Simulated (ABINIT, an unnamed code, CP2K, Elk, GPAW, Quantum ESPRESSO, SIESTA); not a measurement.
**One structure in several programs: NbAu₂ (P1, 3 atoms in the cell)**

Self-consistent single point, at a second geometry (lattice scaled by 0.98). First geometry:

```xyz
3
Lattice="4.6765 0.0000 0.0000 -2.3382 4.0499 0.0000 0.0000 0.0000 2.7431" Properties=species:S:1:pos:R:3 pbc="T T T"
Nb     0.0047     0.0671    -0.0243
Au     2.3536     1.3001     1.3504
Au    -0.0200     2.6827     1.4170
```

Shared settings, as the unnamed code writes them: kpoints.mp_grid.grid = 5 5 7; scf.occupations.method = fermi_dirac; scf.occupations.width = 0.136 eV. Potentials and cutoffs stand in the table.

```csv
code,model,ΔF from the first geometry (meV/atom),pressure (GPa),largest force (eV/Å),cutoff
SIESTA,"GGA PBEsol, numerical atomic orbitals DZP, PseudoDojo PBEsol standard norm-conserving potentials (rewritten from UPF to PSML)",-0.6,6.64,0.941,grid 400 Ry
unnamed code,"PBEsol, PAW files made with PBE",6.4,7.71,0.836,default
GPAW,"PBEsol, GPAW PAW datasets PBEsol (made by gpaw-setup)",19.2,10.03,0.887,600 eV
ABINIT,"PBEsol, PAW (JTH v2.0 PBE PAW, files made for PBE)",10.2,8.43,0.861,52 Ry
Elk,"PBEsol, all-electron FP-LAPW, Elk's shipped species files, APW+lo basis with extra local orbitals",1.1,–,–,rgkmax 8
CP2K,"PBEsol, GPW, DZVP-MOLOPT-SR-GTH basis, GTH-PBE potentials (GTH_POTENTIALS)",55.5,16.43,0.983,grid 500 Ry
Quantum ESPRESSO,"PBEsol, GBRV 1.5 ultrasoft (PBESOL) pseudopotentials",4.1,7.30,0.837,40 Ry
```

Size of the force on each atom (eV/Å): Sizes of forces hide their directions.

```
code                Nb1    Au2    Au3
----------------  -----  -----  -----
SIESTA            0.877  0.941  0.486
unnamed           0.782  0.836  0.441
GPAW              0.800  0.887  0.467
ABINIT            0.789  0.861  0.453
CP2K              0.884  0.983  0.511
Quantum ESPRESSO  0.781  0.837  0.440
```

A dash marks a value that a program does not give, or that is left out as unsure.

On the unnamed code's run: spin-orbit coupling is off. Spin polarisation is off.

The spread over the programs that give each value: ΔF from the first geometry within 56.1 meV/atom; pressure within 9.79 GPa; largest force within 0.147 eV/Å.

SIESTA and CP2K use small atom-centred bases, whose incompleteness enters pressures, forces and empty levels differently from a plane-wave cutoff. Elk treats all electrons, but the usual bases taken here (sphere radii, linearisation, local orbitals, empty states) were not tested for convergence, so the values are no reference for the others. The unnamed code's pressure is given at a fixed set of plane waves, as the other plane-wave codes print theirs; with its correction for the finite basis it is 7.76 GPa. In the pressure, SIESTA (by 1.43), GPAW (by 1.95) and CP2K (by 8.35) lie more than 1 GPa from the median of the plane-wave programs. In the force vectors, SIESTA (by 0.095) and CP2K (by 0.136) lie more than 0.08 eV/Å from the median of the plane-wave programs.

The shared mesh is coarse (it stands for a supercell whose shortest vector is 19 Å), so the values are not converged in it.

The starting cell comes from a database of computed structures (which also holds hypothetical and non-ambient phases and stackings), without a prior relaxation at this level. Its atoms were displaced at random from the sites of space group no. 191. For this run, on top of that: lattice scaled by 0.98.

Keys are those of the unnamed code.
